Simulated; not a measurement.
Start of a relaxation of a bare Ni wire along [100], 13 atoms a period:

```
CELL_PARAMETERS angstrom
     18.50000     0.00000     0.00000
      0.00000    18.50000     0.00000
      0.00000     0.00000     3.52000
ATOMIC_POSITIONS crystal
  Ni 0.30973 0.50000 0.00000
  Ni 0.40486 0.40486 0.00000
  Ni 0.40486 0.50000 0.50000
  Ni 0.40486 0.59514 0.00000
  Ni 0.50000 0.30973 0.00000
  Ni 0.50000 0.40486 0.50000
  Ni 0.50000 0.50000 0.00000
  Ni 0.50000 0.59514 0.50000
  Ni 0.50000 0.69027 0.00000
  Ni 0.59514 0.40486 0.00000
  Ni 0.59514 0.50000 0.50000
  Ni 0.59514 0.59514 0.00000
  Ni 0.69027 0.50000 0.00000
```
Starting moments (μB, in the order of the record's atoms Ni Ni Ni Ni Ni Ni Ni Ni Ni Ni Ni Ni Ni): 1.1 1.1 1.1 1.1 1.1 1.1 1.1 1.1 1.1 1.1 1.1 1.1 1.1.

Level of theory: PBE (plane waves to 420 eV, PAW). Mesh 1×1×18. Collinear spin, started with parallel moments. One-dimensional cell, images about 11 Å apart. An idealised model, cut from the bulk lattice. No Hubbard term is applied. Fermi–Dirac width 0.05 eV. Atoms and the period are free.

Problem. What does it relax into, and how much energy is released?

Solution. The free energy falls by 0.957 eV a period.

```
CELL_PARAMETERS angstrom
     18.50000     0.00000     0.00000
      0.00000    18.50000     0.00000
      0.00000     0.00000     3.29212
ATOMIC_POSITIONS crystal
  Ni 0.31552 0.50000 0.00000
  Ni 0.40554 0.40554 0.00000
  Ni 0.40240 0.50000 0.50000
  Ni 0.40554 0.59446 0.00000
  Ni 0.50000 0.31552 0.00000
  Ni 0.50000 0.40240 0.50000
  Ni 0.50000 0.50000 0.00000
  Ni 0.50000 0.59760 0.50000
  Ni 0.50000 0.68448 0.00000
  Ni 0.59446 0.40554 0.00000
  Ni 0.59760 0.50000 0.50000
  Ni 0.59446 0.59446 0.00000
  Ni 0.68448 0.50000 0.00000
```
